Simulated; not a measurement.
## A computed series for ZrO2: alloy series

Start from ZrO2 (space group P4_2/nmc, No. 137).

```yaml
crystal:
  lattice:
    - [3.58445, 0.00000, 0.00000]
    - [0.00000, 3.58445, 0.00000]
    - [0.00000, 0.00000, 5.17714]
  atoms:
    - { symbol: Zr, position: [0.00000, 0.00000, 0.00000] }
    - { symbol: Zr, position: [0.50000, 0.50000, 0.50000] }
    - { symbol: O, position: [0.00000, 0.50000, 0.20147] }
    - { symbol: O, position: [0.00000, 0.50000, 0.70147] }
    - { symbol: O, position: [0.50000, 0.00000, 0.29853] }
    - { symbol: O, position: [0.50000, 0.00000, 0.79853] }
```

The other end (x = 1) is HfO2 (space group P4_2/nmc, No. 137): 10.96 Å³/atom, gap 4.57 eV; this end may not be an ambient phase.

Hf replaces a fraction x of Zr; each row is one arrangement (x, atoms in the cell, starting space group or random), fully relaxed.

Level of theory: PBEsol, no SOC.

| Hf fraction x | volume per atom (Å³/atom) |
|---|---|
| 0 | 11.086 |
| 0.25 (Amm2, 12 atoms) | 11.053 |
| 0.25 (I-42m, 12 atoms) | 11.054 |
| 0.25 (Pmm2, 12 atoms) | 11.053 |
| 0.5 (Pmmn, 12 atoms) | ? |
| 0.75 (I-42m, 12 atoms) | 10.988 |
| 0.75 (Pmm2, 12 atoms) | 10.988 |
| 0.75 (P-42m, 12 atoms) | 10.988 |
| 1 | 10.955 |

### Question
Fit V(x) = (1 − x) V(0) + x V(1) − b x(1 − x) with the ends held (b = 0 is Vegard's rule) to the rows shown and predict the withheld row.

### Answer
Least squares on the printed values gives b = 0.00 Å³/atom, against 11.021 Å³/atom from the straight line alone (largest residual 0.001 Å³/atom); this predicts 11.021 Å³/atom, and the run gives 11.020 Å³/atom, in agreement.

Each cell is one ordered arrangement of few atoms, which overstates ordering effects compared with a random alloy. With Hf present, leaving out spin-orbit coupling can change the band edges. Whether these cells are dynamically stable was not tested. This is not the structure that ZrO2 has at room temperature and ambient pressure. This is not the structure that HfO2 has at room temperature and ambient pressure.
